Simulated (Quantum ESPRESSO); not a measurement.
# Zone-centre phonon calculation of La (P6_3/mmc, 2 atoms in the cell) at several settings

```
La
1.0
    3.77073     0.00000     0.00000
   -1.88536     3.26555     0.00000
    0.00000     0.00000     6.12214
La
2
Cartesian
  0.00000   2.17703   1.53053
  1.88537   1.08851   4.59160
```

Base: LDA (PZ), GBRV 1.5 ultrasoft (LDA) pseudopotentials run with Quantum ESPRESSO. Its settings: ecutwfc = 40 Ry; ecutrho = 200 Ry; occupations = smearing; smearing = cold; degauss = 0.019992 Ry; potentials = {La: la_lda_v1.uspp.F.UPF}; K_POINTS = automatic 10 10 6 1 1 1; conv_thr = 1e-10 Ry. Starting volume 37.69 Å³ per atom.

Each line gives the change from the base single point and the result:

- ecutwfc: 40 Ry → 28 Ry; ecutrho: 200 Ry → 140 Ry; ph.x.tr2_ph: default → 1e-14; ph.x.fildyn: default → dyn.G; dynmat.x.fildyn: default → dyn.G; dynmat.x.asr: default → crystal: pressure -3.19 GPa; zone-centre frequencies (cm⁻¹; negative means imaginary) 0, 0, 0, 24, 24, 61.
- K_POINTS: automatic 10 10 6 1 1 1 → automatic 8 8 5 1 1 1; ph.x.tr2_ph: default → 1e-14; ph.x.fildyn: default → dyn.G; dynmat.x.fildyn: default → dyn.G; dynmat.x.asr: default → crystal: pressure -3.30 GPa; zone-centre frequencies (cm⁻¹; negative means imaginary) 0, 0, 0, 40, 40, 63.

The starting cell was generated: these elements placed on a structure prototype, without a prior relaxation; it need not be a known phase or ordering of this composition. Its lattice was rescaled by a random factor within 2.5 % of one. In the base run, with a pressure of about -3 GPa the cell is away from its equilibrium volume at this level.

Frequencies belong to this unrelaxed cell. No phonons were run at the base settings, and the two phonon runs differ in both cutoff and k-mesh. The shift of the soft doubly degenerate mode between 24 and 40 cm⁻¹ is numerical, can't be assigned to either setting alone, and shows that this mode isn't converged.
